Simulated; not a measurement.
MgSe: response to strain

The parent structure is MgSe in the rock salt structure (space group Fm-3m, No. 225).

```xyz
2
Lattice="0.0000 2.7361 2.7361 2.7361 0.0000 2.7361 2.7361 2.7361 0.0000" Properties=species:S:1:pos:R:3 pbc="T T T"
Se     0.0000     0.0000     0.0000
Mg     2.7361     2.7361     2.7361
```

Cartesian axes are those of the cell as printed.

Strains are applied to the cell and any free atomic positions relax; under biaxial strain the out-of-plane vector relaxes too.

Level of theory: r2SCAN, PAW, cutoff 500 eV, scalar-relativistic without spin-orbit coupling.

Candidates:
(a) isotropic strain −1.46 %
(b) tensor shear ε_xz = +2.88 %
(c) uniaxial strain ε_zz = +0.42 %
(d) isotropic strain +1.44 %
(e) biaxial strain −1.33 %, plane normal [110], relaxed out of plane

For the base:

The band gap is 2.48 eV.

Order them by band gap, lowest first.

(b) tensor shear ε_xz = +2.88 % (2.08 eV), (e) biaxial strain −1.33 %, plane normal [110], relaxed out of plane (2.34 eV), (d) isotropic strain +1.44 % (2.40 eV), (c) uniaxial strain ε_zz = +0.42 % (2.45 eV), (a) isotropic strain −1.46 % (2.55 eV)

No phonon test of stability was made.
